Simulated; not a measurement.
# SiGe (model structure, started from the CsCl type, Pm-3m, No. 221, 2 atoms in the cell)

These are PBE-D3(BJ) (plane waves, PAW) values and carry that method's errors. In the relaxed cell a distance lies near a switch of the D3(BJ) dispersion term, which can move the lattice constant.

Settings: plane-wave cutoff 500 eV, 14×14×14 k mesh, Fermi–Dirac smearing 0.05 eV, scalar-relativistic PAW data made under PBE.

Cell (relaxed at this level):

```cif
data_GeSi
_chemical_formula_sum 'Ge1 Si1'
_space_group_name_H-M_alt 'Pm-3m'
_space_group_IT_number 221
_space_group_name_Hall '-P 4 2 3'
_cell_length_a 3.19849
_cell_length_b 3.19849
_cell_length_c 3.19849
_cell_angle_alpha 90.000
_cell_angle_beta 90.000
_cell_angle_gamma 90.000
loop_
_atom_site_label
_atom_site_type_symbol
_atom_site_symmetry_multiplicity
_atom_site_Wyckoff_symbol
_atom_site_fract_x
_atom_site_fract_y
_atom_site_fract_z
_atom_site_occupancy
Ge1 Ge 1 a 0.00000 0.00000 0.00000 1
Si1 Si 1 b 0.50000 0.50000 0.50000 1
```

```
Quantity  Result
--------  ------
band gap    none
```

Note: the relaxation could raise the start's symmetry but not lower it, so the cell can be a saddle point.

Spin–orbit coupling is not included.

Static lattice: no zero-point or thermal effects.

Computing time: around 17 core-seconds (rough).

A model structure was made by putting elements into a prototype or built by hand; it is no filed structure, need not be a known phase, and can be a saddle point held by its symmetry.
